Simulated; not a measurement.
Output of an unnamed-code run (abridged):

```
WARN dft: RAYON_NUM_THREADS=1 ignored (pool sized by the plan → 1); use --threads N
Pseudopotentials: kind: paw
Pseudopotential: Ge, paw, valence charge 14
Pseudopotential: Mg, paw, valence charge 10
Crystal: 12 atoms, lattice volume = 481.651 Å³
Basis set: ecut = 420 eV, 9421 PW (Γ), exchange–correlation on 64×90×320 points (8 copies of the dense FFT grid, shifted against one another)
Bands: 82, of which v1, the nominal top of the filled ones, is band 68 counted from 1 (67 counted from 0)
Symmetry: 8 space group operations
Space group: P4mm (ITA 99), of the structure as read, at distance tolerance 7.8e-5 Å
k-points: 6 of 25
Initial density: superposition of atomic densities (neutral atoms: chi_scale 0, normalization atom)
Initial wavefunctions: pseudopotential atomic-orbital guess
Eigensolver: davidson
Functional: x = pbe(κ = 0.804, μ = 0.2195149727645171), c = pbe(β = 0.06672455060314922)
SCF iter   1: F=—  HF=-32572.396146 eV  |F-HF|=—  |Δ(HF+E_count)|=         —  Δρ=2.55e-2  dr2=4.21e1  ethr=3.10e-3  ⟨swp⟩=12.3  Hψ=2331  notcnv=0  defer=2
all-band conjugate gradients solve this SCF's bands
preconditioner: auto → LDOS
SCF iter   2: F=—  HF=-32570.417352 eV  |F-HF|=—  |Δ(HF+E_count)|=    1.98e0  Δρ=1.06e-2  dr2=4.20e0  ethr=3.10e-3  ⟨swp⟩=3.0  Hψ=736  notcnv=0  defer=38
SCF iter   3: F=—  HF=-32570.168816 eV  |F-HF|=—  |Δ(HF+E_count)|=   2.49e-1  Δρ=5.26e-3  dr2=7.41e-1  ethr=3.09e-3  ⟨swp⟩=2.8  Hψ=594  notcnv=0  defer=38
SCF iter   4: F=—  HF=-32570.069745 eV  |F-HF|=—  |Δ(HF+E_count)|=   9.91e-2  Δρ=2.22e-3  dr2=5.83e-2  ethr=5.45e-4  ⟨swp⟩=2.2  Hψ=795  notcnv=0  defer=49
SCF iter   5: F=—  HF=-32570.058721 eV  |F-HF|=—  |Δ(HF+E_count)|=   1.10e-2  Δρ=8.82e-4  dr2=2.77e-2  ethr=4.29e-5  ⟨swp⟩=2.0  Hψ=669  notcnv=0  defer=49
SCF iter   6: F=—  HF=-32570.055798 eV  |F-HF|=—  |Δ(HF+E_count)|=   2.92e-3  Δρ=4.66e-4  dr2=7.05e-3  ethr=2.04e-5  ⟨swp⟩=2.0  Hψ=626  notcnv=0  defer=49
SCF iter   7: F=—  HF=-32570.055415 eV  |F-HF|=—  |Δ(HF+E_count)|=   3.83e-4  Δρ=2.83e-4  dr2=2.91e-3  ethr=5.19e-6  ⟨swp⟩=2.0  Hψ=568  notcnv=0  defer=49
SCF iter   8: F=—  HF=-32570.055214 eV  |F-HF|=—  |Δ(HF+E_count)|=   2.01e-4  Δρ=1.18e-4  dr2=4.34e-4  ethr=2.14e-6  ⟨swp⟩=2.0  Hψ=472  notcnv=0  defer=49
SCF iter   9: F=—  HF=-32570.055189 eV  |F-HF|=—  |Δ(HF+E_count)|=   2.41e-5  Δρ=3.96e-5  dr2=2.59e-5  ethr=3.19e-7  ⟨swp⟩=2.0  Hψ=520  notcnv=0  defer=49
SCF iter  10: F=—  HF=-32570.055131 eV  |F-HF|=—  |Δ(HF+E_count)|=   5.89e-5  Δρ=1.57e-5  dr2=3.30e-6  ethr=1.91e-8  ⟨swp⟩=2.0  Hψ=708  notcnv=0  defer=49
SCF iter  11: F=—  HF=-32570.055130 eV  |F-HF|=—  |Δ(HF+E_count)|=   6.07e-7  Δρ=5.29e-6  dr2=6.33e-7  ethr=2.43e-9  ⟨swp⟩=2.0  Hψ=629  notcnv=0  defer=49
SCF iter  12: F=—  HF=-32570.055130 eV  |F-HF|=—  |Δ(HF+E_count)|=   9.91e-9  Δρ=2.17e-6  dr2=1.23e-7  ethr=4.65e-10  ⟨swp⟩=2.0  Hψ=628  notcnv=0  defer=49
SCF iter  13: F=-32570.055130 eV  HF=-32570.055130 eV  |F-HF|=1.42e-8  |Δ(HF+E_count)|=   1.12e-8  Δρ=1.01e-6  dr2=1.93e-8  ethr=7.35e-11  ⟨swp⟩=15.2  Hψ=2250  notcnv=0
SCF 1 converged in 13 iterations: F = -32570.055130 eV  dr2 = 1.93e-8
SCF converged after 13 iterations
Free energy (F): -32570.055130 eV
Harris-Foulkes:  -32570.055130 eV  (|F-HF|=1.42e-8)
Internal energy: -32570.021516 eV  (E = F + TS)
E sigma→0 (E₀):  -32570.038323 eV
Entropy (-TS):   -0.033614 eV (-2.801 meV/atom)
Fermi energy:    1.621364 eV
--- Per-component energies (eV) ---
  E_band       = -4113.062704
  E_kinetic    = 924.345656
  E_local      = -86506.638444  (includes V_loc(G=0)·N_el)
  E_nonlocal   = 2427.770027
  E_hartree    = 40539.343032
  E_xc         = -494.025459
  E_vxc        = -527.665980  (∫ρ·V_xc dr)
  E_paw        = -10458.223925  (= ΣΔE_a)
  E_vpaw       = -1509.541952  (= ΣTr[D̂ρ^β])
  E_aug_tail   = -0.001147  (compensation charges beyond the density's cutoff)
  E_ewald      = 20997.408744
  E_smearing   = -0.033614  (= −TS)
  E_closure    = -0.000000  (closes the sum)
  Σ components = -32570.055130   (vs F -32570.055130, Δ=0.00e0)
--- Forces (eV/Å), atoms counted from 1 ---
  atom   1  Ge     0.00000000     0.00000000    -0.15426102
  atom   2  Ge     0.00000000     0.00000000    -0.09983799
  atom   3  Ge     0.00000000     0.00000000    -0.25933494
  atom   4  Ge    -0.00000000     0.00000000    -0.37952133
  atom   5  Mg     0.00000000     0.00000000    -0.07153002
  atom   6  Mg    -0.00000000     0.00000000    -0.07153002
  atom   7  Mg     0.00000000     0.00000000     0.08115600
  atom   8  Mg    -0.00000000     0.00000000     0.08115600
  atom   9  Mg     0.00000000     0.00000000     0.09499042
  atom  10  Mg    -0.00000000     0.00000000     0.09499042
  atom  11  Mg    -0.00000000     0.00000000     0.34186425
  atom  12  Mg    -0.00000000     0.00000000     0.34186425
  max |Σ_I F_I| component: 6.02e-6 eV/Å
--- Stress (GPa, compression-positive) ---
       -0.532183       0.000000       0.000000
        0.000000      -0.532183       0.000000
        0.000000       0.000000       0.472031
  P = ⅓ Tr σ = -0.1974 GPa (-1.974 kbar)
  The stress holds the Pulay correction. Without it, at fixed plane waves, as pw.x and ABINIT print it: P = -0.2031 GPa
--- Band table (eV; the first three rows and the last of 6) ---
  k-point 0: bands = ["-74.8589", "-74.8573", "-74.5329", "-74.5312", "-74.3311", "-74.3295", "-73.7933", "-73.7917", "-41.6367", "-41.6341", "-41.6097", "-41.6097", "-41.5927", "-41.5927", "-41.2929", "-41.2921", "-41.2921", "-41.2902", "-41.2764", [...]
  k-point 1: bands = ["-74.8587", "-74.8575", "-74.5327", "-74.5314", "-74.3309", "-74.3296", "-73.7932", "-73.7918", "-41.6364", "-41.6344", "-41.6088", "-41.6088", "-41.5937", "-41.5936", "-41.2927", "-41.2911", "-41.2910", "-41.2904", "-41.2776", [...]
  k-point 2: bands = ["-74.8583", "-74.8579", "-74.5323", "-74.5318", "-74.3305", "-74.3300", "-73.7928", "-73.7923", "-41.6358", "-41.6350", "-41.6071", "-41.6070", "-41.5956", "-41.5954", "-41.2920", "-41.2911", "-41.2889", "-41.2888", "-41.2799", [...]
  k-point 5: bands = ["-74.8582", "-74.8580", "-74.5321", "-74.5320", "-74.3303", "-74.3302", "-73.7926", "-73.7924", "-41.6355", "-41.6353", "-41.6137", "-41.6031", "-41.5999", "-41.5887", "-41.2958", "-41.2916", "-41.2914", "-41.2877", "-41.2811", [...]
```

The structure:

```xyz
12
Lattice="4.5618 0.0000 0.0000 -4.5618 4.5618 0.0000 0.0000 0.0000 23.1450" Properties=species:S:1:pos:R:3 pbc="T T T"
Ge     0.0000     0.0000    10.7764
Ge    -2.2809     2.2809     7.5921
Ge     0.0000     0.0000    17.1450
Ge    -2.2809     2.2809    13.9607
Mg     2.2809     0.0000     6.0000
Mg     0.0000     2.2809     6.0000
Mg     0.0000     2.2809     9.1843
Mg     2.2809     0.0000     9.1843
Mg     2.2809     0.0000    12.3686
Mg     0.0000     2.2809    12.3686
Mg     0.0000     2.2809    15.5529
Mg     2.2809     0.0000    15.5529
```

Question: Write an input that gives this output.

Answer: Other spellings and defaults could give the same log, and not every line can be read from it. The input that was run (DFT, PBE, plane waves, PAW files):

Unnamed-code input:
```yaml
crystal:
  lattice:
    - [4.561816, 0.000000, 0.000000]
    - [-4.561816, 4.561816, 0.000000]
    - [0.000000, 0.000000, 23.145000]
  atoms:
    - { symbol: Ge, position_ang: [0.000000, 0.000000, 10.776405] }
    - { symbol: Ge, position_ang: [-2.280908, 2.280908, 7.592092] }
    - { symbol: Ge, position_ang: [0.000000, 0.000000, 17.145006] }
    - { symbol: Ge, position_ang: [-2.280908, 2.280908, 13.960694] }
    - { symbol: Mg, position_ang: [2.280908, 0.000000, 5.999994] }
    - { symbol: Mg, position_ang: [0.000000, 2.280908, 5.999994] }
    - { symbol: Mg, position_ang: [0.000000, 2.280908, 9.184306] }
    - { symbol: Mg, position_ang: [2.280908, 0.000000, 9.184306] }
    - { symbol: Mg, position_ang: [2.280908, 0.000000, 12.368595] }
    - { symbol: Mg, position_ang: [0.000000, 2.280908, 12.368595] }
    - { symbol: Mg, position_ang: [0.000000, 2.280908, 15.552908] }
    - { symbol: Mg, position_ang: [2.280908, 0.000000, 15.552908] }
basis:
  ecutwfc: 420.0
kpoints:
  mp_grid: { grid: [5, 5, 1] }
hamiltonian:
  xc: pbe
  pseudopotentials: { paw: { folder: ./paw }, kind: paw }
scf:
  occupations: { method: gaussian, width: 0.1 }
output:
  forces: true
  eigenvalues: true
  stress: true
```

The starting cell comes from a database of computed structures (which also holds hypothetical and non-ambient phases and stackings), without a prior relaxation at this level. The slab is cut from that crystal, and its faces are unrelaxed. Its lattice was rescaled in the plane by a random factor within 2.5 % of one. Spin polarisation is off, though cut faces can carry moments; the slab shows no gap. The two faces of this cut differ, and no dipole correction was used.

The unnamed code is a program for electronic structure.
